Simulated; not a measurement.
Consider Ir vacancy in AlIr (Pm-3m), neutral cell. All values below come from PBE, PAW (plane waves to 420 eV).

54-site cell at the relaxed PBE lattice, a 2×2×2 k-point mesh shifted by half a step, smearing 0.10 eV, spin-restricted, no finite-size correction. Static, classical nuclei. Spin-orbit coupling is left out. Forms of the defect that were not tried may lie lower.

Barriers: single points on a 3×3×3 k-point mesh shifted by half a step at the bands' geometries (they differ from the bands' own by up to 0.48 eV, and are uncertain by about as much).

Relaxed starting cell (atoms counted from 1):

```
Al27Ir26
1.0
    9.04813     0.00000     0.00000
    0.00000     9.04813     0.00000
    0.00000     0.00000     9.04813
Al Ir
27 26
Cartesian
  0.06675   0.06851   0.07679
  0.06631   0.06796   2.94896
 -0.00705  -0.00528   6.03676
  0.06626   2.94083   0.07620
  0.06666   2.94006   2.94824
 -0.00687   3.01395   6.03675
 -0.00669   6.02844   0.00311
 -0.00677   6.02829   3.02212
  0.00029   6.02852   6.03675
  2.93911   0.06801   0.07635
  2.93842   0.06839   2.94856
  3.01234  -0.00511   6.03638
  2.93814   2.93994   0.07694
  2.93909   2.94070   2.94906
  3.01205   3.01392   6.03659
  3.01242   6.02817   0.00284
  3.01212   6.02839   3.02214
  3.00483   6.02829   6.03653
  6.02669  -0.00526   0.00285
  6.02652  -0.00517   3.02220
  6.02645   0.00200   6.03666
  6.02663   3.01398   0.00299
  6.02682   3.01382   3.02185
  6.02672   3.00662   6.03686
  6.02660   6.02855   0.01027
  6.02660   6.02838   3.01486
  6.02664   6.02852   6.03667
  1.50251   1.50435   4.53521
  1.50257   1.50421   7.53830
  1.50280   4.52663   1.51266
  1.50252   4.51612   4.52431
  1.50275   4.51627   7.54885
  1.50278   7.52996   1.51253
  1.50265   7.54052   4.52457
  1.50269   7.54088   7.54908
  4.52489   1.50436   1.51266
  4.51437   1.50449   4.52429
  4.51436   1.50446   7.54891
  4.51434   4.51613   1.51234
  4.51057   4.51228   4.52047
  4.51066   4.51235   7.55264
  4.51448   7.54060   1.51261
  4.51059   7.54457   4.52051
  4.51055   7.54455   7.55266
  7.52813   1.50418   1.51237
  7.53873   1.50434   4.52453
  7.53893   1.50430   7.54887
  7.53901   4.51627   1.51262
  7.54270   4.51232   4.52055
  7.54280   4.51233   7.55280
  7.53894   7.54066   1.51253
  7.54266   7.54449   4.52060
  7.54275   7.54446   7.55270
```

End state 1 differs by these moves (Å; atoms that move under 0.08 Å are left out):

```json
[
 {"atom": "1", "element": "Al", "Δx": "0.00", "Δy": "0.00", "Δz": "-0.14"},
 {"atom": "2", "element": "Al", "Δx": "-0.07", "Δy": "-0.07", "Δz": "0.07"},
 {"atom": "3", "element": "Al", "Δx": "0.07", "Δy": "0.07", "Δz": "0.07"},
 {"atom": "4", "element": "Al", "Δx": "0.00", "Δy": "0.00", "Δz": "-0.14"},
 {"atom": "5", "element": "Al", "Δx": "-0.07", "Δy": "0.07", "Δz": "0.07"},
 {"atom": "6", "element": "Al", "Δx": "0.07", "Δy": "-0.07", "Δz": "0.07"},
 {"atom": "10", "element": "Al", "Δx": "0.00", "Δy": "0.00", "Δz": "-0.14"},
 {"atom": "11", "element": "Al", "Δx": "0.07", "Δy": "-0.07", "Δz": "0.07"},
 {"atom": "12", "element": "Al", "Δx": "-0.07", "Δy": "0.07", "Δz": "0.07"},
 {"atom": "13", "element": "Al", "Δx": "0.00", "Δy": "0.00", "Δz": "-0.14"},
 {"atom": "14", "element": "Al", "Δx": "0.07", "Δy": "0.07", "Δz": "0.07"},
 {"atom": "15", "element": "Al", "Δx": "-0.07", "Δy": "-0.07", "Δz": "0.07"},
 {"atom": "29", "element": "Ir", "Δx": "0.00", "Δy": "0.00", "Δz": "3.03"}
]
```

Question: Predict the forward and backward barriers to end state 1 from PBE, PAW.

Answer: forward 4.73 eV, backward 4.73 eV; at the saddle point atom 29 has neighbours 4 Al at 2.36 Å. The saddle point's order was not checked, and it lies on a symmetry element of the cell, where a band can be held.
